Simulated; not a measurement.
**Sn, response to strain**

Consider Sn in the diamond structure (space group Fd-3m, No. 227; relaxed with 0.1 eV smearing).

```xyz
2
Lattice="0.0000 3.2372 3.2372 3.2372 0.0000 3.2372 3.2372 3.2372 0.0000" Properties=species:S:1:pos:R:3 pbc="T T T"
Sn     0.0000     0.0000     0.0000
Sn     1.6186     1.6186     1.6186
```

Cartesian axes are those of the cell as printed.

Strains are applied to the cell and any free atomic positions relax.

Calculations: unnamed code, LDA, PAW, cutoff 420 eV, no spin-orbit coupling.

Candidates:
(a) uniaxial strain ε_zz = −2.00 %
(b) uniaxial strain ε_zz = +3.00 %
(c) uniaxial strain ε_zz = −0.50 %

Notes on the quantities. energy relative to the base: free energy F.

### Question
Order them by energy relative to the base, highest first.

### Answer
(b) uniaxial strain ε_zz = +3.00 % (+6.2 meV/atom), (a) uniaxial strain ε_zz = −2.00 % (+2.8 meV/atom), (c) uniaxial strain ε_zz = −0.50 % (+0.2 meV/atom)

Stability against distortions was not tested.
